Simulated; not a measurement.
## BeS under a change: uniaxial strain ε_yy = −5.85 %

Consider BeS in the zinc blende structure (space group F-43m, No. 216; a = 4.869 Å). Axes: x, y, z lie along the cube axes.

The change: the cell is compressed by 5.85 % along y with no lateral relaxation; the atoms relax in the strained cell.

The values are results of r2SCAN, no SOC, not measurements. k-mesh 12×12×12 (Γ-centred); smearing 0.05 eV (Fermi–Dirac).

- Volume per atom: 13.58 Å³ (base 14.42 Å³)
- Space group: I-4m2 (No. 119) (base F-43m (No. 216))
- Shortest interatomic distance: 2.068 Å (base 2.108 Å)
- Energy relative to the base (free energy F): +26 meV/atom
- Pressure (mean of the normal stresses, compression positive): 6.52 GPa (base 0.00 GPa)
- Band gap: 2.92 eV (base 3.59 eV)
- Gap character: indirect, Γ → M
- Smallest direct gap: 5.97 eV (base 6.22 eV)
- Electron mass: 0.69 mₑ along k, 0.30 mₑ across (at M) (base 0.79 mₑ along k, 0.29 mₑ across (at X))
- Hole mass: 0.36 mₑ along y, 0.50 mₑ across (at Γ)
- Valence-band top at Γ (three highest levels, from the VBM): 0.00, -0.31, -0.31 eV (base 0.00, 0.00, 0.00 eV)
- Stress (xx, yy, zz, yz, xz, xy; compression positive): (4.65, 10.26, 4.65, 0.00, 0.00, 0.00) GPa

Final structure:

```
CELL_PARAMETERS angstrom
      0.00000     2.29188     2.43428
      2.43428     0.00000     2.43428
      2.43428     2.29188     0.00000
ATOMIC_POSITIONS crystal
  S  0.75000 0.75000 0.75000
  Be 0.00000 0.00000 0.00000
```

Effective masses come from finite differences of ±0.01 Å⁻¹. Along k means along the line from Γ to the band edge. Whether these cells are dynamically stable was not tested. Labels are those of the standard path for the cell's own space group.
